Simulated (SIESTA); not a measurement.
Worked example: self-consistent single point of Ca₂CoN₂ (I4mm, 5 atoms in the cell) in SIESTA.

Method of the run: GGA PBEsol, numerical atomic orbitals TZDP, PseudoDojo PBEsol standard norm-conserving potentials (rewritten from UPF to PSML) (SIESTA).

```yaml
crystal:
  lattice:
    - [-1.76847, 1.76847, 6.13334]
    - [1.76847, -1.76847, 6.13334]
    - [1.76847, 1.76847, -6.13334]
  atoms:
    - { symbol: Ca, position: [0.34871, 0.34871, 0.00000] }
    - { symbol: Ca, position: [0.65537, 0.65537, 0.00000] }
    - { symbol: Co, position: [0.00000, 0.00000, 0.00000], spin: 3.0 }
    - { symbol: N, position: [0.14401, 0.14401, 0.00000] }
    - { symbol: N, position: [0.85599, 0.85599, 0.00000] }
```
(The spins are starting values, not results.)

Reference input (self-consistent single point, DFT, GGA PBEsol, numerical atomic orbitals TZP, PseudoDojo PBEsol standard norm-conserving potentials (rewritten from UPF to PSML)): XC.functional = GGA; XC.authors = PBEsol; potentials = PseudoDojo PBEsol standard; PAO.BasisSize = TZP; PAO.EnergyShift = 0.005 Ry; MeshCutoff = 400 Ry; kgrid.MonkhorstPack = 5 5 5; OccupationFunction = FD; ElectronicTemperature = 1160.45 K; Spin = polarized; DM.InitSpin = [1 +0.00, 2 +0.00, 3 +3.00, 4 +0.00, 5 +0.00]; MaxSCFIterations = 150. This run's input differs from it in these lines:

```diff
@@ -28,3 +28,3 @@
 XC.authors                   PBEsol
-PAO.BasisSize                TZP
+PAO.BasisSize                TZDP
 PAO.EnergyShift              0.005 Ry
```

Log, with long lists cut:

```
reinit: Reading from file input.fdf

reinit: System Name: Ca2CoN2
reinit: System Label: Ca2CoN2

NOTE on units for spin output:
{S} is the spin magnetic moment, in units of the Bohr magneton,
assuming a g-factor for the electron spin of exactly 2.
The spin magnetic moment is then numerically equal to the charge inbalance,
in units of electrons, between the spin-up and -down channels.

POLgen: Polarization orbital for state 2p
Split-norm parameter is too small, (degenerate 2nd zeta):   0.150000
stopping program

Stopping Program from Node:    0
Stopping Program from Node:    0
```

The program stopped while it built the basis, before any SCF iteration. TZDP asks for a second zeta of the polarization orbitals, and for nitrogen (l = 2, from the 2p state) the split-norm of 0.15 was too small to give one distinct from the first. TZP needs only one polarization zeta, and the reference input with it converged. 

The starting cell comes from a database of computed structures (which also holds hypothetical and non-ambient phases and stackings), without a prior relaxation at this level. Its lattice was rescaled by up to half a per cent. One atom was moved a little off its site on purpose.
